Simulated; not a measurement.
Model: beta-cristobalite SiO2(111) with single silanols, 2x2 cell, lowest Si atoms H-capped and held; cell 10.3 x 10.3 Å at 60°; in-plane lattice constant set by hand; about 7 Å thick over the host's atoms, 24 atoms held. All values below come from PBE-D3(BJ) (plane waves to 420 eV, PAW). k mesh 1 x 1 x 1. The slab states were run without spin polarisation. No Hubbard U. Slab thickness, cell and mesh are as stated and are not converged limits. All energies are electronic energies at 0 K, without vibrations. Each state was relaxed from one prepared geometry.

One NbCl5 a cell is brought to beta-cristobalite SiO2(111) with single silanols. Relaxed result near the molecule:

```
atom     x (Å)  y (Å)   z (Å)
------  ------  -----  ------
H(49)    9.987  0.369   9.808
O(50)    7.676  3.976   9.158
H(51)    7.060  3.231   9.318
H(53)   12.235  3.727   9.723
H(55)    9.771  8.056   9.614
Nb(a0)   8.536  4.193  11.307
Cl(a1)   6.812  5.693  11.597
Cl(a2)  10.235  2.672  10.524
Cl(a3)   9.282  4.241  13.442
Cl(a4)   7.125  2.338  11.510
Cl(a5)   9.885  5.868  10.399
```

Question: What is the adsorption energy against the free NbCl5 and the slab before, and how much of it is dispersion?

Answer: -0.97 eV (negative: bound); the D3 term gives -0.64 eV of it. Bonds to the surface: O(50)-Nb(a0) 2.32 Å.

Here NbCl5 is the monomer. The cristobalite slab is an idealised model of a hydroxylated silica surface, not a relaxed bulk phase.
